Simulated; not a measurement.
Start from Ca in the fcc (Cu type) structure (space group Fm-3m, No. 225; a = 5.527 Å; relaxed with 0.1 eV smearing). Axes: x, y, z lie along the cube axes.

Calculations: PBE, PAW, 420 eV (no SOC).

Strains are applied to the cell and any free atomic positions relax; under biaxial strain the out-of-plane vector relaxes too.

One change was made to it. Results:

| quantity | base | after |
|---|---|---|
| pressure (mean of the normal stresses, compression positive) | 0.0 GPa | 0.4 GPa |
| volume per atom | 42.20 Å³ | 41.34 Å³ |
| energy relative to the base (free energy F) | 0 meV/atom | +1.9 meV/atom |

### Question
Which change produced these results?
A) biaxial strain −1.25 %, plane normal [111], relaxed out of plane
B) biaxial strain −2.50 %, plane normal [111], relaxed out of plane
C) biaxial strain +0.42 %, plane normal [111], relaxed out of plane
D) biaxial strain +1.67 %, plane normal [111], relaxed out of plane

### Answer
A, biaxial strain −1.25 %, plane normal [111], relaxed out of plane. For comparison, the volume per atom in the other runs: biaxial strain +1.67 %, plane normal [111], relaxed out of plane gives 43.35 Å³; biaxial strain −2.50 %, plane normal [111], relaxed out of plane gives 40.45 Å³; biaxial strain +0.42 %, plane normal [111], relaxed out of plane gives 42.50 Å³.

Stability against distortions was not tested.
